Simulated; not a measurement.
Start of a relaxation of (GaSb)7/(CdS)7 zinc blende (110) superlattice on InP (CdS held in this type, which need not be the stable form):

```xyz
28
Lattice="4.2148 0.0000 0.0000 0.0000 5.9557 0.0000 0.0000 0.0000 30.5131" Properties=species:S:1:pos:R:3 pbc="T T T"
Ga     0.0000     0.0000     0.0000
Sb     2.1074     1.4889     0.0000
Ga     2.1074     2.9779     2.2637
Sb     0.0000     4.4668     2.2637
Ga     0.0000     0.0000     4.5273
Sb     2.1074     1.4889     4.5273
Ga     2.1074     2.9779     6.7910
Sb     0.0000     4.4668     6.7910
Ga     0.0000     0.0000     9.0546
Sb     2.1074     1.4889     9.0546
Ga     2.1074     2.9779    11.3183
Sb     0.0000     4.4668    11.3183
Ga     0.0000     0.0000    13.5820
Sb     2.1074     1.4889    13.5820
Cd     2.1074     2.9779    15.7615
S      0.0000     4.4668    15.7615
Cd     0.0000     0.0000    17.8568
S      2.1074     1.4889    17.8568
Cd     2.1074     2.9779    19.9522
S      0.0000     4.4668    19.9522
Cd     0.0000     0.0000    22.0475
S      2.1074     1.4889    22.0475
Cd     2.1074     2.9779    24.1429
S      0.0000     4.4668    24.1429
Cd     0.0000     0.0000    26.2382
S      2.1074     1.4889    26.2382
Cd     2.1074     2.9779    28.3336
S      0.0000     4.4668    28.3336
```

Computed with PBE (plane waves to 420 eV, PAW). Spin–orbit coupling is left out. Its k-point mesh 7×5×1, Fermi–Dirac width 0.01 eV.

Held fixed: cell quantities a, b, angles; free forces relaxed under 0.02 eV/Å.

What does it relax into, and how much energy is released?

The energy falls by 0.639 eV, and the end has space group Pmm2, which the start had and the run cannot lower.

```xyz
28
Lattice="4.2148 0.0000 0.0000 0.0000 5.9557 0.0000 0.0000 0.0000 30.3775" Properties=species:S:1:pos:R:3 pbc="T T T"
Ga     0.0000    -0.1862    -0.0342
Sb     2.1074     1.3613     0.0087
Ga     2.1074     2.7039     2.2810
Sb     0.0000     4.2716     2.2052
Ga     0.0000    -0.2687     4.4786
Sb     2.1074     1.2934     4.5228
Ga     2.1074     2.7194     6.7608
Sb     0.0000     4.2816     6.7608
Ga     0.0000    -0.2687     9.0430
Sb     2.1074     1.2934     8.9988
Ga     2.1074     2.7039    11.2406
Sb     0.0000     4.2716    11.3164
Ga     0.0000    -0.1862    13.5558
Sb     2.1074     1.3613    13.5128
Cd     2.1074     3.1258    15.6652
S      0.0000     4.6446    15.6573
Cd     0.0000     0.2453    17.7576
S      2.1074     1.7040    17.8084
Cd     2.1074     3.2163    19.8812
S      0.0000     4.6911    19.8462
Cd     0.0000     0.2270    21.9495
S      2.1074     1.7024    21.9495
Cd     2.1074     3.2163    24.0178
S      0.0000     4.6911    24.0529
Cd     0.0000     0.2453    26.1414
S      2.1074     1.7040    26.0907
Cd     2.1074     3.1258    28.2338
S      0.0000     4.6446    28.2417
```
